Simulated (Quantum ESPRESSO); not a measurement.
**Quantum ESPRESSO run on LaNiC₂ (Amm2, 4 atoms in the cell): self-consistent single point**

Level of theory: PBEsol, SSSP 1.1.2 efficiency (PBE) pseudopotentials (plane waves; Quantum ESPRESSO).

Input as run:

```fortran
&CONTROL
   calculation = 'scf'
   prefix = 'run'
   outdir = './work'
   pseudo_dir = './'
   tprnfor = .true.
   tstress = .true.
/
&SYSTEM
   ibrav = 0
   nat = 4
   ntyp = 3
   ecutwfc = 50
   ecutrho = 400
   occupations = 'smearing'
   smearing = 'gaussian'
   degauss = 0.0073499
   input_dft = 'pbesol'
/
&ELECTRONS
   conv_thr = 1.0d-10
   mixing_beta = 0.5
/
ATOMIC_SPECIES
La   138.9055  La.GGA-PBE-paw-v1.0.UPF
Ni    58.6934  ni_pbe_v1.4.uspp.F.UPF
C     12.0110  C.pbe-n-kjpaw_psl.1.0.0.UPF
CELL_PARAMETERS {angstrom}
   3.909270000     0.000000000     0.000000000
   0.000000000     2.219705000     2.992727000
   0.000000000    -2.219705000     2.992727000
ATOMIC_POSITIONS {crystal}
La    0.000000000    0.000540000    0.000540000
Ni    0.500000000    0.611580000    0.611580000
C     0.500000000    0.451080000    0.151800000
C     0.500000000    0.151800000    0.451080000
K_POINTS {automatic}
9 9 9  0 0 0
```

The program printed (abridged):

```
     file C.pbe-n-kjpaw_psl.1.0.0.UPF: wavefunction(s)  2S 2P renormalized

     Message from routine setup:
     using ibrav=0 with symmetry is DISCOURAGED, use correct ibrav instead
     G-vector sticks info
     --------------------
     sticks:   dense  smooth     PW     G-vecs:    dense   smooth      PW
     Sum        1663     819    251                47401    16763    2859

     bravais-lattice index     =            0
     lattice parameter (alat)  =       7.3874  a.u.
     unit-cell volume          =     350.4973 (a.u.)^3
     number of atoms/cell      =            4
     number of atomic types    =            3
     number of electrons       =        37.00
     number of Kohn-Sham states=           23
     kinetic-energy cutoff     =      50.0000  Ry
     charge density cutoff     =     400.0000  Ry
     scf convergence threshold =      1.0E-10
     mixing beta               =       0.5000
     number of iterations used =            8  plain     mixing
     Exchange-correlation= PBESOL
                           (   1   4  10   8   0   0   0)

     crystal axes: (cart. coord. in units of alat)
               a(1) = (   1.000000   0.000000   0.000000 )
               a(2) = (   0.000000   0.567805   0.765546 )
               a(3) = (   0.000000  -0.567805   0.765546 )

     reciprocal axes: (cart. coord. in units 2 pi/alat)
               b(1) = (  1.000000  0.000000 -0.000000 )
               b(2) = ( -0.000000  0.880583  0.653128 )
               b(3) = (  0.000000 -0.880583  0.653128 )

     ./La.GGA-PBE-paw-v1.0.UPF
     Pseudo is Projector augmented-wave + core cor, Zval = 11.0
     Shape of augmentation charge: BESSEL
     Using radial grid of 1101 points,  8 beta functions with:
     Q(r) pseudized with 0 coefficients

     ./ni_pbe_v1.4.uspp.F.UPF
     Pseudo is Ultrasoft + core correction, Zval = 18.0
     Using radial grid of  865 points,  6 beta functions with:
     Q(r) pseudized with 10 coefficients,  rinner =    0.980   0.980   0.980
                                                       0.980   0.980

     ./C.pbe-n-kjpaw_psl.1.0.0.UPF
     Pseudo is Projector augmented-wave + core cor, Zval =  4.0
     Shape of augmentation charge: PSQ
     Using radial grid of 1073 points,  4 beta functions with:
     Q(r) pseudized with 0 coefficients

     atomic species   valence    mass     pseudopotential
     La               11.00   138.90550     La( 1.00)
     Ni               18.00    58.69340     Ni( 1.00)
     C                 4.00    12.01100     C ( 1.00)

      4 Sym. Ops. (no inversion) found

   Cartesian axes

     site n.     atom                  positions (alat units)
         1        La     tau(   1) = (   0.0000000   0.0000000   0.0008268  )
         2        Ni     tau(   2) = (   0.5000000   0.0000000   0.9363856  )
         3        C      tau(   3) = (   0.5000000   0.1699328   0.4615325  )
         4        C      tau(   4) = (   0.5000000  -0.1699328   0.4615325  )

     number of k points=   125  Gaussian smearing, width (Ry)=  0.0073

     Number of k-points >= 100: set verbosity='high' to print them.

     Dense  grid:    47401 G-vectors     FFT dimensions: (  48,  45,  45)

     Smooth grid:    16763 G-vectors     FFT dimensions: (  36,  32,  32)

     Initial potential from superposition of free atoms

     starting charge      34.9914, renormalised to      37.0000

     Self-consistent Calculation

     iteration #  1     ecut=    50.00 Ry     beta= 0.50
     Davidson diagonalization with overlap
     ethr =  1.00E-02,  avg # of iterations =  2.2

     total energy              =    -800.99964236 Ry
     estimated scf accuracy    <      48.34853923 Ry

     iteration #  2     ecut=    50.00 Ry     beta= 0.50
     Davidson diagonalization with overlap
     ethr =  1.00E-02,  avg # of iterations =  7.9

     total energy              =    -830.46893464 Ry
     estimated scf accuracy    <      70.78486806 Ry

     iteration #  3     ecut=    50.00 Ry     beta= 0.50
     Davidson diagonalization with overlap
     ethr =  1.00E-02,  avg # of iterations =  3.0

     total energy              =    -832.18598662 Ry
     estimated scf accuracy    <      14.74824980 Ry

   [... 16 blocks of this kind left out ...]

     iteration # 20     ecut=    50.00 Ry     beta= 0.50
     Davidson diagonalization with overlap
     ethr =  8.20E-12,  avg # of iterations =  2.2

     total energy              =    -830.98869790 Ry
     estimated scf accuracy    <          2.9E-09 Ry

     iteration # 21     ecut=    50.00 Ry     beta= 0.50
     Davidson diagonalization with overlap
     ethr =  7.91E-12,  avg # of iterations =  1.7

     End of self-consistent calculation

     Number of k-points >= 100: set verbosity='high' to print the bands.

     the Fermi energy is    14.7713 ev

!    total energy              =    -830.98869790 Ry
     estimated scf accuracy    <          9.1E-11 Ry
     smearing contrib. (-TS)   =      -0.00083255 Ry
     internal energy E=F+TS    =    -830.98786536 Ry

     The total energy is F=E-TS. E is the sum of the following terms:
     one-electron contribution =    -279.98816391 Ry
     hartree contribution      =     162.93912536 Ry
     xc contribution           =     -53.13980014 Ry
     ewald contribution        =    -257.27343565 Ry
     one-center paw contrib.   =    -403.52559101 Ry

     convergence has been achieved in  21 iterations

     Forces acting on atoms (cartesian axes, Ry/au):

     atom    1 type  1   force =     0.00000000    0.00000000   -0.00223814
     atom    2 type  2   force =     0.00000000    0.00000000    0.00336197
     atom    3 type  3   force =     0.00000000    0.05711090   -0.00056191
     atom    4 type  3   force =     0.00000000   -0.05711090   -0.00056191

     Total force =     0.080872     Total SCF correction =     0.000002

          total   stress  (Ry/bohr**3)                   (kbar)     P=       85.52
   0.00036431   0.00000000   0.00000000           53.59        0.00        0.00
   0.00000000   0.00092033   0.00000000            0.00      135.38        0.00
   0.00000000   0.00000000   0.00045947            0.00        0.00       67.59

   JOB DONE.
```

The run converged in 21 iterations.

The starting cell comes from a database of computed structures (which also holds hypothetical and non-ambient phases and stackings), without a prior relaxation at this level. Its lattice was rescaled by a random factor within 2.5 % of one. Spin polarisation is off. With a pressure of about 9 GPa the cell is away from its equilibrium volume at this level. Forces in this geometry exceed 1 eV/Å.

Cost on one core of a shared machine: roughly 3 min.
